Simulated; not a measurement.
Starting geometry of a relaxation of a model of amorphous Al$_{45}$O$_{72}$H$_{9}$, as a machine-learned potential (CHGNet) left it. It is a model cell: composition and starting density were chosen by hand, and all elements were melted together.

```
CELL_PARAMETERS angstrom
     10.64792     0.00000     0.00000
      0.00000    10.64792     0.00000
      0.00000     0.00000    10.64792
ATOMIC_POSITIONS crystal
  Al 0.13883 0.30653 0.76512
  Al 0.55538 0.58476 0.31367
  Al 0.95525 0.57623 0.69303
  Al 0.59954 0.44575 0.73074
  Al 0.78786 0.66456 0.50186
  Al 0.50539 0.71230 0.58044
  Al 0.12224 0.73074 0.23119
  Al 0.23459 0.09529 0.96306
  Al 0.33839 0.48979 0.73842
  Al 0.96476 0.29239 0.57582
  Al 0.97277 0.99500 0.14323
  Al 0.58168 0.97288 0.67929
  Al 0.86256 0.39774 0.84559
  Al 0.48703 0.26429 0.37124
  Al 0.24474 0.38440 0.46647
  Al 0.27200 0.51329 0.17375
  Al 0.76671 0.39898 0.13848
  Al 0.99296 0.86115 0.40736
  Al 0.70383 0.92651 0.46466
  Al 0.98699 0.22952 0.04442
  Al 0.68840 0.40059 0.41913
  Al 0.49376 0.09937 0.11520
  Al 0.76196 0.16467 0.28925
  Al 0.35934 0.19450 0.65058
  Al 0.26814 0.23713 0.20766
  Al 0.36515 0.32058 0.93604
  Al 0.67820 0.20448 0.60242
  Al 0.29705 0.70792 0.43042
  Al 0.01497 0.85390 0.78595
  Al 0.99948 0.27699 0.30473
  Al 0.74900 0.71115 0.77863
  Al 0.99351 0.51963 0.10547
  Al 0.06385 0.56439 0.42403
  Al 0.11181 0.03510 0.59742
  Al 0.66104 0.24048 0.96228
  Al 0.67712 0.94878 0.17246
  Al 0.53095 0.84112 0.90639
  Al 0.45203 0.62143 0.00974
  Al 0.29750 0.90174 0.69812
  Al 0.36025 0.89017 0.18250
  Al 0.22784 0.82689 0.97442
  Al 0.70524 0.66835 0.07412
  Al 0.76857 0.95368 0.92973
  Al 0.89545 0.11982 0.78943
  Al 0.13575 0.57593 0.89628
  O  0.66120 0.14467 0.14881
  O  0.13069 0.87634 0.66746
  O  0.67612 0.69243 0.62098
  O  0.74604 0.11378 0.87548
  O  0.51335 0.95143 0.21766
  O  0.55569 0.62407 0.15218
  O  0.08027 0.08263 0.04837
  O  0.05763 0.38049 0.44048
  O  0.21749 0.42796 0.86170
  O  0.83746 0.81941 0.46092
  O  0.83427 0.23299 0.66890
  O  0.14680 0.17775 0.30402
  O  0.94582 0.01339 0.65884
  O  0.68063 0.87332 0.79383
  O  0.65281 0.37794 0.58331
  O  0.32459 0.87248 0.35386
  O  0.12697 0.60158 0.71681
  O  0.97832 0.50674 0.92992
  O  0.36827 0.26076 0.48318
  O  0.79952 0.34381 0.29297
  O  0.82129 0.55168 0.11722
  O  0.45533 0.38898 0.80934
  O  0.83277 0.30654 0.01560
  O  0.02519 0.35830 0.15459
  O  0.39602 0.78772 0.01822
  O  0.46687 0.66489 0.42285
  O  0.15443 0.57679 0.06872
  O  0.33239 0.62750 0.85967
  O  0.42372 0.19288 0.24070
  O  0.82522 0.96161 0.08630
  O  0.62081 0.38534 0.07153
  O  0.70838 0.56999 0.39119
  O  0.09654 0.74980 0.90497
  O  0.19676 0.84661 0.13478
  O  0.72074 0.03501 0.59044
  O  0.80752 0.74178 0.94975
  O  0.72774 0.77956 0.20225
  O  0.26636 0.38856 0.28383
  O  0.92981 0.58202 0.52486
  O  0.59205 0.67551 0.92424
  O  0.22605 0.55093 0.47335
  O  0.91955 0.15029 0.20482
  O  0.99104 0.40784 0.70333
  O  0.98881 0.85686 0.23980
  O  0.91131 0.19407 0.43481
  O  0.64440 0.21681 0.41966
  O  0.02356 0.59084 0.26115
  O  0.48103 0.56396 0.66872
  O  0.55799 0.87966 0.53322
  O  0.60972 0.94104 0.00837
  O  0.74120 0.00167 0.32567
  O  0.52550 0.14185 0.66587
  O  0.28534 0.04603 0.61088
  O  0.28212 0.65634 0.25704
  O  0.09177 0.19953 0.63472
  O  0.54007 0.41839 0.33563
  O  0.23512 0.95209 0.86776
  O  0.05878 0.00695 0.44090
  O  0.26039 0.36908 0.64185
  O  0.27874 0.19957 0.81914
  O  0.90999 0.74035 0.72273
  O  0.33945 0.76510 0.59740
  O  0.49249 0.20312 0.97708
  O  0.24816 0.25449 0.04547
  O  0.33900 0.03019 0.08137
  O  0.38747 0.47151 0.05540
  O  0.69459 0.35113 0.83455
  O  0.00063 0.23830 0.86933
  O  0.79469 0.54202 0.76344
  O  0.45314 0.89872 0.76972
  O  0.11185 0.74368 0.41435
  O  0.93152 0.96569 0.87572
  H  0.86196 0.01211 0.61485
  H  0.13027 0.09577 0.35035
  H  0.15613 0.68356 0.68559
  H  0.38993 0.91414 0.40313
  H  0.81843 0.79254 0.21755
  H  0.53367 0.40977 0.08969
  H  0.95759 0.10895 0.43933
  H  0.35632 0.69718 0.80381
  H  0.89800 0.72658 0.95838
```

These are PBE, scalar-relativistic without spin-orbit coupling (plane waves to 420 eV, PAW) values and carry that method's errors. Sampling: the zone centre alone; Fermi-Dirac width 0.02 eV; no spin polarisation. The cell is held.

Bonds are counted up to Al-Al 2.66 Å, Al-O 2.44 Å, Al-H 1.82 Å, O-O 1.58 Å, O-H 1.24 Å, H-H 0.90 Å. Two cations that share two anions don't count as bonded, nor two that share one unless they lie closer than Al-Al 2.59 Å.

Task: What does the relaxation do?

Result: The energy falls by 1 meV/atom in 13 steps, and the largest force component goes from 0.48 to 0.020 eV/Å. Self-consistency was reached. Stress components of up to 5.2 GPa stay. Mean coordination at one set of cut-offs (metal atoms count anions alone where O, N, F or Cl are present): Al 5.07 to 5.04, O 3.29 to 3.28, H 1.00 to 1.00.

Task: How do the atoms move (Å, apart from the cell's own change and a common shift)?

Result: 
```tsv
atom	dx	dy	dz
H123	0.01	-0.05	0.12
H125	0.00	-0.05	-0.11
Al4	0.08	0.04	0.02
H126	0.00	0.08	0.02
O95	0.04	-0.06	0.01
Al9	0.06	-0.03	0.01
O114	-0.06	0.00	0.01
O67	0.05	0.01	0.03
O101	-0.05	0.03	-0.01
O73	0.00	-0.01	-0.06
Al21	-0.05	0.02	-0.01
O60	0.04	0.02	-0.01
O81	0.00	0.04	0.02
O65	-0.04	0.02	0.01
H120	-0.04	0.00	-0.02
H118	0.02	0.02	-0.03
O62	-0.04	0.00	-0.02
H124	-0.02	0.02	0.03
Al20	-0.04	-0.01	0.01
O68	-0.02	-0.01	0.03
Al5	-0.01	0.00	-0.04
O77	-0.01	0.01	-0.03
Al40	0.00	0.03	0.03
Al2	-0.01	0.03	-0.02
O85	0.00	-0.01	-0.04
O104	0.03	-0.01	0.01
Al43	0.02	-0.03	0.01
Al3	-0.03	-0.01	-0.01
O93	0.03	-0.01	-0.01
O107	0.00	-0.02	0.03
H122	0.00	0.00	0.03
O91	-0.03	0.01	-0.01
O112	0.02	-0.02	0.01
O84	-0.02	-0.02	-0.01
O51	0.02	0.02	-0.02
O111	-0.02	0.02	0.00
Al16	-0.03	-0.01	-0.01
Al38	0.02	-0.01	-0.02
Al42	0.01	0.03	0.00
Al23	-0.03	0.02	0.00
O88	-0.03	0.00	0.00
O82	0.00	0.01	0.03
O70	0.00	-0.02	-0.02
Al13	0.01	-0.02	0.02
O109	0.03	0.00	0.01
O90	-0.01	0.02	0.01
O49	0.00	-0.02	0.01
O66	0.01	0.01	-0.03
O110	0.00	0.00	0.03
O103	-0.02	0.01	-0.01
Al17	-0.01	0.02	0.01
Al14	-0.02	0.02	-0.01
Al44	-0.01	-0.02	0.00
O117	0.01	-0.01	-0.02
Al26	0.02	-0.02	0.00
O48	0.01	0.00	-0.02
O100	0.02	0.00	-0.01
Al45	0.00	0.00	-0.02
O99	-0.01	-0.02	0.01
Al35	0.01	-0.02	0.01
Al30	0.02	-0.02	0.00
Al11	0.01	0.00	0.02
O75	0.02	0.02	0.01
O72	-0.01	0.01	-0.01
O108	0.02	-0.01	0.00
Al29	0.01	-0.02	0.00
O83	-0.02	0.00	0.00
H119	0.01	-0.02	-0.01
O74	0.01	0.02	-0.01
O113	-0.02	0.00	0.00
O106	0.00	-0.02	0.01
O87	0.00	0.01	0.02
O71	0.00	0.02	-0.01
O79	0.02	-0.01	0.01
O96	0.01	0.02	0.00
Al10	0.00	-0.02	0.01
O63	0.00	-0.01	-0.02
O89	0.00	-0.02	-0.01
Al31	0.00	0.01	-0.01
O50	0.01	0.01	0.01
Al32	0.01	-0.01	-0.01
Al19	0.00	0.02	0.00
Al7	0.01	0.00	0.01
O102	0.01	0.00	0.02
Al6	0.01	-0.01	-0.01
O58	0.00	0.01	-0.01
O52	-0.01	0.01	0.00
Al8	0.00	0.01	0.02
O86	0.00	0.00	0.02
O80	0.00	0.02	-0.01
Al34	-0.01	-0.01	-0.01
Al27	-0.01	0.01	-0.01
Al41	0.01	-0.01	0.01
Al12	0.00	0.01	-0.01
O76	-0.01	0.01	0.01
O46	0.00	-0.01	-0.02
Al36	0.02	0.00	0.00
O59	0.01	0.01	-0.01
O64	-0.01	-0.01	-0.01
Al22	0.00	0.01	0.01
Al24	-0.01	0.00	-0.01
O56	0.00	-0.01	0.00
O55	0.00	0.00	-0.01
O97	0.00	0.01	0.00
O57	0.01	-0.01	0.01
O92	0.00	-0.01	-0.01
H121	0.00	-0.01	0.00
Al28	0.00	-0.01	0.01
Al37	0.01	0.00	-0.01
O116	0.00	-0.01	0.00
Al1	0.01	0.00	0.01
Al18	0.00	0.00	-0.01
Al25	0.01	0.00	0.01
O105	-0.01	-0.01	0.01
O78	0.01	0.00	0.01
O69	-0.01	-0.01	0.00
O115	0.01	0.01	0.00
O98	-0.01	0.00	0.00
O61	-0.01	0.00	0.00
Al39	0.00	0.01	0.00
Al33	0.00	0.00	0.00
O54	0.00	0.00	0.00
O53	0.00	0.00	0.00
O47	0.00	0.00	0.00
Al15	0.00	0.00	0.00
O94	0.00	0.00	0.00
```
